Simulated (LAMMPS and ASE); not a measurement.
Interatomic potentials scored against PBE on 5 thermal frames of Ta (bcc), 54 atoms, from DFT MD at 1640 K and 0 GPa (started from the crystal; by its diffusion the run was solid).

Reference: DFT, PBE, plane waves, the unnamed code's default PAW set, run with the unnamed code at one k-point, whose own sampling error enters the misses (most for metals); rms force 1.22 eV/Å, static pressure -1.4 GPa, which carries the basis error of a finite cutoff. Potentials ran in LAMMPS and ASE. The MPtrj networks were trained on PBE and PBE+U, and their training set holds relaxations of crystals, many of these compositions among them. Potentials trained on another functional, or fitted to measurement, also carry the gap between that and the reference.

- SNAP Ta06A.snap: classical MD, LAMMPS pair style snap, file Ta06A.snap
- Ta_param.pod: classical MD, LAMMPS pair style pod, file Ta_param.pod
- SevenNet-0: SevenNet-0, trained on MPtrj
- CHGNet r2SCAN: CHGNet transfer-learned on r2SCAN data
- fitted Lennard-Jones: Lennard-Jones 12-6 pair potential, with sigma and epsilon fitted to these very forces
- EAM-type CuTa.eam.alloy: classical MD, LAMMPS pair style eam/alloy, file CuTa.eam.alloy
- CHGNet 0.3.0: CHGNet 0.3.0, trained on MPtrj (PBE and PBE+U)
- MEAM library.meam-Ta: classical MD, LAMMPS pair style meam, file library.meam (library.meam-Ta)
- SevenNet-l3i5: SevenNet-l3i5, trained on MPtrj

Problem. Which of these can stand in for the reference forces here, and which do worse than predicting no force at all?

Solution. Best of all: SevenNet-l3i5, 18 % of the rms force. Best of those that run as cheap classical or fitted potentials: SNAP Ta06A.snap, 19 %. Within 20 %: SNAP Ta06A.snap, SevenNet-l3i5. Worse than zero force: none. All, as per cent of the rms force: SevenNet-l3i5 18, SNAP Ta06A.snap 19, EAM-type CuTa.eam.alloy 22, Ta_param.pod 29, SevenNet-0 34, CHGNet 0.3.0 35, fitted Lennard-Jones 42, CHGNet r2SCAN 65, MEAM library.meam-Ta 83.

Caution: the potential MEAM library.meam-Ta is a first-neighbour MEAM set with a 4 Å cutoff, used here without a parameter file and away from the static properties it was fitted to.
